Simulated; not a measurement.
Input and output of a self-consistent single point for RbNO3 (R32, 5 atoms in the cell) (unnamed code).

Level of theory: PBEsol with spin-orbit coupling, PAW files made with PBE (plane waves; the unnamed code).

```
CELL_PARAMETERS angstrom
      3.11148     1.79641     3.11782
     -3.11148     1.79641     3.11782
      0.00000    -3.59282     3.11782
ATOMIC_POSITIONS crystal
  Rb 0.50000 0.50000 0.50000
  N  0.00000 0.00000 0.00000
  O  0.00000 0.79343 0.20657
  O  0.20657 0.00000 0.79343
  O  0.79343 0.20657 0.00000
```

Reference input (self-consistent single point, DFT, PBEsol, plane waves, PAW files made with PBE): basis.ecutwfc = 420 eV; kpoints.mp_grid.grid = 5 5 5; hamiltonian.xc = pbesol; hamiltonian.pseudopotentials = {kind: paw} (the program's default PAW files); scf.occupations.method = fixed. This run's input differs from it in these lines:

Unnamed-code input:
```diff
@@ -20,3 +20,6 @@
     paw: { folder: ./paw }
-    kind: paw
+    kind: paw_fr
+magnetization:
+  noncollinear: true
+  spin_orbit: true
 scf:
```

Output (repeated stretches shortened):

```
SCF iter   1: F=—  HF=-5280.213354 eV  |F-HF|=—  |Δ(HF+E_count)|=         —  Δρ=8.94e-2  dr2=1.24e1  dr2_m=0.00e0 (ungated)  ethr=3.10e-3  |M|=0.00e0 ∫|m|=0.00e0 μB  |m|>n=0.0e0 m-floor=0.0e0 τ_xc=0.0e0  β_m=0.30  ⟨swp⟩=7.5  Hψ=3796  notcnv=0  defer=108
all-band conjugate gradients solve this SCF's bands
preconditioner: auto → Resta (q_TF=auto, 2.240 Å⁻¹)
spin=Noncollinear: Resta preconditioning applied to the charge; magnetization (m_x, m_y, m_z) channels mix plain (no charge-response kernel on spin).
   [... lines left out ...]
SCF iter   8: F=—  HF=-5276.142846 eV  |F-HF|=—  |Δ(HF+E_count)|=   1.31e-4  Δρ=1.62e-5  dr2=2.47e-7  dr2_m=0.00e0 (ungated)  ethr=1.93e-8  |M|=0.00e0 ∫|m|=0.00e0 μB  |m|>n=0.0e0 m-floor=0.0e0 τ_xc=0.0e0  β_m=0.97  ⟨swp⟩=2.0  Hψ=1388  notcnv=0  defer=114
SCF iter   9: F=-5276.142846 eV  HF=-5276.142846 eV  |F-HF|=2.42e-8  |Δ(HF+E_count)|=   8.65e-7  Δρ=2.70e-6  dr2=7.72e-9  dr2_m=0.00e0 (ungated)  ethr=3.13e-10  |M|=0.00e0 ∫|m|=0.00e0 μB  |m|>n=0.0e0 m-floor=0.0e0 τ_xc=0.0e0  ⟨swp⟩=17.6  Hψ=5499  notcnv=0
SCF 1 converged in 9 iterations: F = -5276.142846 eV  dr2 = 7.72e-9
Magnetization: |M| = 0.0000 μB,  M = (+0.0000, +0.0000, +0.0000) μB
Absolute magnetization: 0.0000 μB (∫|m|)
  site 0: m = (+0.0000, +0.0000, +0.0000) μB, |m| = 0.0000 μB  (R = 1.24 Å)
  site 1: m = (+0.0000, +0.0000, +0.0000) μB, |m| = 0.0000 μB  (R = 0.53 Å)
  site 2: m = (+0.0000, +0.0000, +0.0000) μB, |m| = 0.0000 μB  (R = 0.53 Å)
  site 3: m = (+0.0000, +0.0000, +0.0000) μB, |m| = 0.0000 μB  (R = 0.53 Å)
  site 4: m = (+0.0000, +0.0000, +0.0000) μB, |m| = 0.0000 μB  (R = 0.53 Å)
Free energy (F): -5276.142846 eV
Internal energy: -5276.142846 eV  (E = F + TS)
E sigma→0 (E₀):  -5276.142846 eV
Fermi energy:    0.825782 eV
--- Forces (eV/Å), atoms counted from 1 ---
  atom   1  Rb     0.00000000    -0.00000000     0.00000000
   [... lines left out ...]
  atom   5  O      1.62992082     0.00000000     0.00000000
--- Stress (GPa, compression-positive) ---
       -6.537248      -0.000000       0.000000
       -0.000000      -6.537248      -0.000001
        0.000000      -0.000001      -0.182096
  P = ⅓ Tr σ = -4.4189 GPa (-44.189 kbar)
  The stress holds the Pulay correction. Without it, at fixed plane waves, as pw.x and ABINIT print it: P = -4.7064 GPa
```

The run converged in 9 iterations. Against the reference run the pressure stays at -4.42 GPa, the largest force stays at 1.630 eV/Å and the gap on the mesh stays at 2.967 eV.

The starting cell comes from a database of computed structures (which also holds hypothetical and non-ambient phases and stackings), without a prior relaxation at this level. Its lattice was rescaled by a random factor within 2.5 % of one. With a pressure of about -4 GPa the cell is away from its equilibrium volume at this level. Forces in this geometry exceed 1 eV/Å. The unnamed code's pressure includes its estimate of the finite-basis (Pulay) stress.
